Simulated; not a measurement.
## Worked example: self-consistent single point of Mg2ZnO3 (P-3m1, 6 atoms in the cell) in the unnamed code

Method: PBEsol, PAW files made with PBE (plane waves; the unnamed code).

Input as run:

Unnamed-code input:
```yaml
crystal:
  lattice:
    - [3.026024, 0.000000, 0.000000]
    - [-1.513012, 2.620614, 0.000000]
    - [0.000000, 0.000000, 7.386292]
  atoms:
    - { symbol: Mg, position: [0.333333, 0.666667, 0.665800] }
    - { symbol: Mg, position: [0.666667, 0.333333, 0.334200] }
    - { symbol: Zn, position: [0.000000, 0.000000, 0.000000] }
    - { symbol: O, position: [0.333333, 0.666667, 0.172620] }
    - { symbol: O, position: [0.666667, 0.333333, 0.827380] }
    - { symbol: O, position: [0.000000, 0.000000, 0.500000] }
basis:
  ecutwfc: 420.0
kpoints:
  mp_grid: { grid: [10, 10, 4] }
hamiltonian:
  xc: pbesol
  pseudopotentials: { paw: { folder: ./paw }, kind: paw }
scf:
  occupations: { method: fixed }
output:
  forces: true
  eigenvalues: true
  stress: true
```

The program printed (abridged):

```
WARN the atoms were moved onto the symmetric positions of the space group found under crystal.symmetry.tolerance 1.0e-5 (fractional …
WARN dft: RAYON_NUM_THREADS=1 ignored (pool sized by the plan → 1); use --threads N
Pseudopotentials: kind: paw
Pseudopotential: Mg, paw, valence charge 10
Pseudopotential: Zn, paw, valence charge 12
Pseudopotential: O, paw, valence charge 6
Crystal: 6 atoms, lattice volume = 58.574 Å³
Basis set: ecut = 420 eV, 1141 PW (Γ), exchange–correlation on 48×48×100 points (8 copies of the dense FFT grid, shifted against one another)
Bands: 31, of which v1, the nominal top of the filled ones, is band 25 counted from 1 (24 counted from 0)
Symmetry: 12 space group operations
Space group: P-3m1 (ITA 164), of the structure as read, at distance tolerance 3.9e-5 Å
k-points: 50 of 400
PAW frozen core: Mg, regenerated for the run's functional, and the local potential with it
PAW frozen core: Zn, regenerated for the run's functional, and the local potential with it
PAW frozen core: O, regenerated for the run's functional, and the local potential with it
Initial density: superposition of atomic densities (chi_scale 0.1, normalization cell, long waves kept (reshape's long-wave potential 0.06 eV rms))
Initial wavefunctions: pseudopotential atomic-orbital guess
Eigensolver: davidson
Functional: x = pbesol(κ = 0.804, μ = 0.12345679012345678), c = pbesol(β = 0.046)
SCF iter   1: F=—  HF=-8794.253364 eV  |F-HF|=—  |Δ(HF+E_count)|=         —  Δρ=9.37e-2  dr2=2.72e0  ethr=3.10e-3  ⟨swp⟩=4.9  Hψ=6288  notcnv=0  defer=178
all-band conjugate gradients solve this SCF's bands
preconditioner: auto → Resta (q_TF=auto, 2.657 Å⁻¹)
SCF iter   2: F=—  HF=-8793.675501 eV  |F-HF|=—  |Δ(HF+E_count)|=   5.78e-1  Δρ=3.16e-2  dr2=4.77e-1  ethr=3.10e-3  ⟨swp⟩=2.9  Hψ=2846  notcnv=0  defer=149
SCF iter   3: F=—  HF=-8793.636958 eV  |F-HF|=—  |Δ(HF+E_count)|=   3.85e-2  Δρ=1.86e-2  dr2=1.45e-1  ethr=9.54e-4  ⟨swp⟩=2.0  Hψ=2757  notcnv=0  defer=194
SCF iter   4: F=—  HF=-8793.640553 eV  |F-HF|=—  |Δ(HF+E_count)|=   3.60e-3  Δρ=5.99e-3  dr2=1.25e-2  ethr=2.91e-4  ⟨swp⟩=2.3  Hψ=2286  notcnv=0  defer=198
SCF iter   5: F=—  HF=-8793.641557 eV  |F-HF|=—  |Δ(HF+E_count)|=   1.00e-3  Δρ=2.02e-3  dr2=2.06e-3  ethr=2.50e-5  ⟨swp⟩=2.2  Hψ=2734  notcnv=0  defer=199
SCF iter   6: F=—  HF=-8793.641062 eV  |F-HF|=—  |Δ(HF+E_count)|=   4.94e-4  Δρ=5.49e-4  dr2=1.26e-4  ethr=4.12e-6  ⟨swp⟩=2.0  Hψ=2422  notcnv=0  defer=200
SCF iter   7: F=—  HF=-8793.641107 eV  |F-HF|=—  |Δ(HF+E_count)|=   4.48e-5  Δρ=2.82e-4  dr2=2.90e-5  ethr=2.53e-7  ⟨swp⟩=2.0  Hψ=2233  notcnv=0  defer=174
SCF iter   8: F=—  HF=-8793.641121 eV  |F-HF|=—  |Δ(HF+E_count)|=   1.38e-5  Δρ=1.17e-4  dr2=6.10e-6  ethr=5.80e-8  ⟨swp⟩=2.0  Hψ=2197  notcnv=0  defer=105
SCF iter   9: F=—  HF=-8793.641120 eV  |F-HF|=—  |Δ(HF+E_count)|=   1.14e-6  Δρ=3.53e-5  dr2=4.52e-7  ethr=1.22e-8  ⟨swp⟩=2.0  Hψ=2161  notcnv=0  defer=105
SCF iter  10: F=-8793.641120 eV  HF=-8793.641120 eV  |F-HF|=9.00e-9  |Δ(HF+E_count)|=   1.40e-7  Δρ=6.36e-6  dr2=2.96e-8  ethr=2.00e-10  ⟨swp⟩=10.8  Hψ=8021  notcnv=0
SCF 1 converged in 10 iterations: F = -8793.641120 eV  dr2 = 2.96e-8
SCF converged after 10 iterations
Free energy (F): -8793.641120 eV
Harris-Foulkes:  -8793.641120 eV  (|F-HF|=9.00e-9)
Internal energy: -8793.641120 eV  (E = F + TS)
E sigma→0 (E₀):  -8793.641120 eV
Fermi energy:    8.257985 eV
--- Per-component energies (eV) ---
  E_band       = -528.766113
  E_kinetic    = 797.580484
  E_local      = -5384.303174  (includes V_loc(G=0)·N_el)
  E_nonlocal   = 1375.530530
  E_hartree    = 1858.001451
  E_xc         = -345.780466
  E_vxc        = -396.307907  (∫ρ·V_xc dr)
  E_paw        = -2912.783241  (= ΣΔE_a)
  E_vpaw       = -637.272620  (= ΣTr[D̂ρ^β])
  E_aug_tail   = 0.001785  (compensation charges beyond the density's cutoff)
  E_ewald      = -4182.909433
  E_core_change = 1.020944  (= ΣΔE_core)
  E_smearing   = -0.000000  (= −TS)
  E_closure    = -0.000000  (closes the sum)
  Σ components = -8793.641120   (vs F -8793.641120, Δ=0.00e0)
--- Forces (eV/Å), atoms counted from 1 ---
  atom   1  Mg     0.00000000     0.00000000     0.01277599
  atom   2  Mg    -0.00000000     0.00000000    -0.01277599
  atom   3  Zn     0.00000000     0.00000000     0.00000000
  atom   4  O     -0.00000000     0.00000000    -0.16972766
  atom   5  O      0.00000000    -0.00000000     0.16972766
  atom   6  O      0.00000000     0.00000000     0.00000000
  max |Σ_I F_I| component: 4.63e-18 eV/Å
--- Stress (GPa, compression-positive) ---
       -4.708138       0.000000      -0.000000
        0.000000      -4.708138       0.000000
       -0.000000       0.000000      -4.832562
  P = ⅓ Tr σ = -4.7496 GPa (-47.496 kbar)
  The stress holds the Pulay correction. Without it, at fixed plane waves, as pw.x and ABINIT print it: P = -5.2141 GPa
--- Band table (eV; the first three rows and the last of 50) ---
  k-point 0: bands = ["-64.0353", "-64.0315", "-31.0162", "-30.9774", "-30.9615", "-30.9615", "-30.9574", "-30.9574", "-9.2869", "-8.4406", "-8.1974", "2.6951", "3.5142", "3.5142", "4.1132", "4.1132", "4.3242", "4.8970", "7.3162", "7.3162", [...]
  k-point 1: bands = ["-64.0353", "-64.0315", "-31.0161", "-30.9775", "-30.9615", "-30.9615", "-30.9574", "-30.9574", "-9.2176", "-8.6729", "-8.0279", "2.5173", "3.5139", "3.5139", "4.1131", "4.1131", "4.4416", "5.2570", "7.2455", "7.3706", [...]
  k-point 2: bands = ["-64.0353", "-64.0315", "-31.0161", "-30.9775", "-30.9615", "-30.9615", "-30.9574", "-30.9574", "-9.0846", "-8.8957", "-7.9317", "2.3748", "3.5135", "3.5135", "4.1130", "4.1130", "4.4868", "6.1931", "6.2166", "7.4927", [...]
  k-point 49: bands = ["-64.0284", "-64.0279", "-31.0087", "-31.0052", "-30.9981", "-30.9881", "-30.9806", "-30.9767", "-7.9180", "-7.8791", "-7.5913", "3.0273", "3.1850", "3.4722", "3.6298", "3.7936", "4.6903", "4.7461", "5.0341", "5.0828", [...]
```

The run converged in 10 iterations.

The starting cell comes from a database of computed structures (which also holds hypothetical and non-ambient phases and stackings), without a prior relaxation at this level. Its lattice was rescaled by a random factor within 2.5 % of one. With a pressure of about -5 GPa the cell is away from its equilibrium volume at this level. The unnamed code's pressure includes its estimate of the finite-basis (Pulay) stress.
